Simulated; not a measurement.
**A computed series for ScCuO2: response to strain**

Start from ScCuO₂ (space group P6_3/mmc, No. 194).

```xyz
8
Lattice="3.2029 0.0000 0.0000 -1.6014 2.7738 0.0000 0.0000 0.0000 11.2843" Properties=species:S:1:pos:R:3 pbc="T T T"
Cu     0.0000     1.8492     2.8211
Cu     1.6014     0.9246     8.4633
Sc     0.0000     0.0000     0.0000
Sc     0.0000     0.0000     5.6422
O      0.0000     1.8492     1.0096
O      1.6014     0.9246     6.6518
O      0.0000     1.8492     4.6325
O      1.6014     0.9246    10.2747
```

Cartesian axes are those of the cell as printed.

Strains are applied to the cell and any free atomic positions relax; under biaxial strain the out-of-plane vector relaxes too.

The values are results of PBEsol (PAW, without spin-orbit coupling), not measurements.

```json
[
 {"biaxial strain, plane normal [001], relaxed out of plane (%)": "-3", "out-of-plane strain (%)": "1.68"},
 {"biaxial strain, plane normal [001], relaxed out of plane (%)": "-2.25", "out-of-plane strain (%)": "1.26"},
 {"biaxial strain, plane normal [001], relaxed out of plane (%)": "-1.5", "out-of-plane strain (%)": "?"},
 {"biaxial strain, plane normal [001], relaxed out of plane (%)": "-0.75", "out-of-plane strain (%)": "0.42"},
 {"biaxial strain, plane normal [001], relaxed out of plane (%)": "0", "out-of-plane strain (%)": "0.00"}
]
```

Task: Fit ε⊥ = −νε + γε² (strains in %) to the rows shown and predict the withheld row.

Result: Least squares on the printed values gives ν = 0.56 (the biaxial Poisson response) and γ = 0.000 (largest residual 0.00 %); this predicts 0.84 %, and the run gives 0.84 %, in agreement.

No phonon test of stability was made. No Hubbard U is applied. All final runs are without spin polarisation.
